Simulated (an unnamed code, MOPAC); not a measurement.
**Rutile ZnF2, equilibrium lattice constant a**

Reference value: 4.704 Å (measured, room temperature, no zero-point or thermal correction; as tabulated in Kurzydłowski et al. (2020), arXiv:1912.01850).

Task: What do PM3 semi-empirical Hartree-Fock (MOPAC), LDA, PBE, rVV10, r²SCAN give, and how far is each from the reference?

Result: 
```json
[
 {"level (code)": "PM3 semi-empirical Hartree-Fock (MOPAC)", "value (Å)": "11.572", "difference (%)": "+146"},
 {"level (code)": "LDA (unnamed code)", "value (Å)": "4.630", "difference (%)": "-1.57"},
 {"level (code)": "PBE (unnamed code)", "value (Å)": "4.802", "difference (%)": "+2.08"},
 {"level (code)": "rVV10 (unnamed code)", "value (Å)": "4.764", "difference (%)": "+1.28"},
 {"level (code)": "r²SCAN (unnamed code)", "value (Å)": "4.703", "difference (%)": "-0.02"}
]
```

Leaving aside PM3 semi-empirical Hartree-Fock (MOPAC) (doubt noted below): The reference is not for a static lattice or low temperature, so close values are not ranked against it. Off by more than 1.25 %, or 1.75 % on the side where a correction would as a rule narrow the miss (bounds picked here): PBE (+2.08 %), rVV10 (+1.28 %).

The reference isn't brought to a static lattice, while the calculations are for one, so the differences are not the levels' errors alone.  PM3 semi-empirical Hartree-Fock (MOPAC): the crystal came apart into separate chains along c, with four F around each Zn in place of rutile's six, so its a reflects the spacing of these chains and is no lattice constant of rutile. PM3 semi-empirical Hartree-Fock (MOPAC): the cell moved over 20 % in volume from its start. PM3 semi-empirical Hartree-Fock (MOPAC): the method was fitted mainly to molecules. PM3 semi-empirical Hartree-Fock (MOPAC): the run uses a supercell at the zone centre in place of a k mesh. Cutoffs and k meshes differ between the levels. The unnamed code's density-functional and Hartree–Fock values are scalar-relativistic unless marked +SOC, with PAW data made under PBE.

Differences are worked out from the printed values.

The unnamed code is a quantum-chemistry and plane-wave program.
